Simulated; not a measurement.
Take a 15-atom supercell of WSi2 (space group I4/mmm, No. 139; a = 3.203 Å, c = 7.816 Å) at its relaxed geometry as the base.

Calculations: unnamed code, PBEsol, PAW, cutoff 420 eV, no SOC.

Base values:

The pressure is 0.0 GPa.

It is then changed as follows: one Li atom is added in an open site, starting 1.73 Å from the nearest host atom, atoms relaxed at fixed cell, starting from a slightly rattled geometry.

Problem. What does the calculation give for the final site of the added atom after the change?

Solution. The final site of the added atom amounts to 4 Si at 1.98 Å and 4 W at 2.50 Å.

Problem. Predict the new pressure.

Solution. The pressure goes from zero to 12.2 GPa.

Problem. What happens to the largest displacement of a host atom from its site in the perfect cell?

Solution. The largest displacement of a host atom from its site in the perfect cell amounts to 0.26 Å.

The cell is small, so the values are those of an ordered compound at a high defect concentration; dilute-limit values will differ. All final runs are without spin polarisation. The defect cell is not spin-polarised.
